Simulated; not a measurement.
Surface: Si(100) surface of dimers buckled in the p(2x2) pattern, one row of 4 dimers, 5 layers, bottom layer H-capped and fixed; cell 7.7 x 15.3 Å; about 6 Å thick over the host's atoms, 24 atoms held; the lower dihydride is canted and the layers over it are shifted sideways by a few tenths of an Å, alike in all states. All values below come from PBE-D3(BJ) (plane waves to 420 eV, PAW). k mesh 2 x 1 x 1. The slab states were run without spin polarisation. Results hold for this slab, coverage and mesh. Each barrier is the saddle point's height over the relaxed start (climbing-image NEB, finished by a saddle search where needed); no vibrational corrections are included. The saddle order is not shown. The ends were relaxed from one prepared geometry each.

Consider this step: SiH2Cl2 dissociates at its Si-Cl bond, Cl on Si and Si on Si (intradimer).

Start:

```csv
atom,x (Å),y (Å),z (Å)
Si(5),1.074,6.522,6.431
Si(7),4.685,6.299,6.379
Si(28),1.562,8.303,7.955
Si(30),3.822,8.322,7.213
Si(32),1.059,10.088,6.437
Si(34),4.685,10.355,6.425
Si(b0),-2.200,9.696,10.626
Cl(b1),-2.179,7.815,9.750
Cl(b2),-0.632,10.811,9.915
H(b3),-2.004,9.488,12.082
H(b4),-3.480,10.346,10.256
```

End:

```
atom     x (Å)   y (Å)   z (Å)
------  ------  ------  ------
Si(5)    1.042   6.445   6.414
Si(7)    4.681   6.310   6.416
Si(28)   1.735   8.365   7.591
Si(30)   4.137   8.323   7.513
Si(32)   1.078  10.213   6.298
Si(34)   4.688  10.322   6.405
Si(b0)   1.038   8.804   9.795
Cl(b1)  -2.817   8.303   9.487
Cl(b2)   0.476  10.831   9.837
H(b3)    2.147   8.668  10.781
H(b4)   -0.149   8.023  10.235
```

**Question.** Give the geometry at the top of the path.

**Answer.** 
```
atom    x (Å)  y (Å)  z (Å)
------  -----  -----  -----
Si(5)    1.04   6.52   6.45
Si(7)    4.68   6.30   6.40
Si(28)   1.58   8.40   7.83
Si(30)   3.90   8.36   7.21
Si(32)   1.09  10.16   6.32
Si(34)   4.71  10.39   6.40
Si(b0)   0.14   9.14  10.18
Cl(b1)  -1.35   8.01   9.12
Cl(b2)   0.81  11.15   9.77
H(b3)    1.17   8.33  10.89
H(b4)   -0.82   9.61  11.21
```
It lies 0.28 eV over the start.
